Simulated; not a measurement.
An input (r2SCAN, no spin-orbit coupling):

Input:
```yaml
crystal:
  lattice:
    - [0, 2.9535020767, 2.9535020767]
    - [2.9535020767, 0, 2.9535020767]
    - [2.9535020767, 2.9535020767, 0]
  atoms:
    - { symbol: P, position: [0.25, 0.25, 0.25] }
    - { symbol: In, position: [0, 0, 0] }
basis: { ecutwfc: 500, ecutrho_ratio: 4, xc_grid: 4, fft_grid_basis: typed }
kpoints: { mp_grid: { grid: [10, 10, 10] } }
hamiltonian:
  xc: r2scan
  dispersion: none
  pseudopotentials: { kind: paw }
scf: { occupations: { method: fermi_dirac, width: 0.05 }, convergence: { dr2_threshold: 0.0000000002 } }
output: { forces: true, stress: true }
checkpoint: { write: state.ck, write_every: 1000 }
```

Which symmetry and how many k-points will the program report, and about how many plane waves at Γ?

Space group F-43m (ITA 216) with 24 operations, k-points 47 of 1000, and 1291 plane waves at Γ.

Stability against distortions was not tested. The cell was made from AlP by this change: Al → In.
